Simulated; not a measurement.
## Worked sum: formation energy of InF (Cmcm) from the elements

Subject: the formation energy of InF (Cmcm) from the elements. Reaction: In (I4/mmm) + 1/2 F2 (gas) → InF (Cmcm). Negative: the products are lower in energy. The value is per atom of the solid.

InF (Cmcm), 4 atoms in the cell; this is a structure built by hand that this text hasn't matched to a measured one. Conventional cell: a = 3.2609 Å, b = 12.0102 Å, c = 3.9987 Å, α = β = γ = 90.00°.

Setting: static, neutral cells (PAW) whose structures rest at the PBE+D3(BJ) level. The program runs with its default PAW set. Other levels take these structures, unless marked own geometry. The lattices are those relaxed with PBE+D3(BJ), so at other levels the solids can be strained, which adds to the spread. The runs are scalar-relativistic, without spin-orbit coupling.

Total energies of the cells in eV, at zero smearing width. They compare only within one column; the weights balance every element.

```json
[
 {"cell": "InF (Cmcm)", "atoms": "4", "weight": "+1", "r2SCAN+D4": "-12844.68682", "r2SCAN+D4 (own geometry)": "-12844.74828"},
 {"cell": "In (I4/mmm)", "atoms": "1", "weight": "−2", "r2SCAN+D4": "-5611.93356", "r2SCAN+D4 (own geometry)": "-5611.93380"},
 {"cell": "F2 (gas)", "atoms": "2", "weight": "−1", "r2SCAN+D4": "-1613.70644", "r2SCAN+D4 (own geometry)": "-1613.71272"}
]
```

r2SCAN+D4: (-12844.68682) − 2 × (-5611.93356) − (-1613.70644) = -7.113 eV; dividing by 4 atoms gives -1.78 eV/atom.

r2SCAN+D4 (own geometry): (-12844.74828) − 2 × (-5611.93380) − (-1613.71272) = -7.168 eV; dividing by 4 atoms gives -1.79 eV/atom.

What follows from the r2SCAN+D4 value: A formula unit of InF has 2 atoms, so it forms with -1.7783 × 2 = -3.557 eV, or -343.2 kJ/mol at 96.485 kJ/mol per eV.
